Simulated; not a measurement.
Consider SrVO3 in the cubic perovskite structure (space group Pm-3m, No. 221; ferromagnetic).

```
CELL_PARAMETERS angstrom
      3.84069     0.00000     0.00000
      0.00000     3.84069     0.00000
      0.00000     0.00000     3.84069
ATOMIC_POSITIONS crystal
  Sr 0.00000 0.00000 0.00000
  V  0.50000 0.50000 0.50000
  O  0.00000 0.50000 0.50000
  O  0.50000 0.50000 0.00000
  O  0.50000 0.00000 0.50000
```

The values are results of r2SCAN, PAW, 500 eV (no spin-orbit coupling), not measurements.

For the base:

The largest site moment is 0.82 μB and the volume per atom comes out as 11.33 Å³.

Modification: a hydrostatic pressure of 15 GPa.

Question: Estimate the effect on the largest site moment.

Answer: The largest site moment decreases by 0.14 μB (0.82 μB → 0.68 μB).

Question: How does this affect the volume per atom?

Answer: The volume per atom shrinks by 0.74 Å³, from 11.33 Å³ to 10.59 Å³.

The magnetic state is the one reached from the starting moments; real SrVO3 is a paramagnetic metal without magnetic order, so the ferromagnetic moment here belongs to the r2SCAN calculation, not to the material. Small cells can't hold many antiferromagnetic orders. Load acts through the strain it causes; cell and atoms are relaxed under it. No phonon test of stability was made. Competing high-pressure phases were not computed. No Hubbard U is applied, and correlation can decide whether such a compound is a metal.
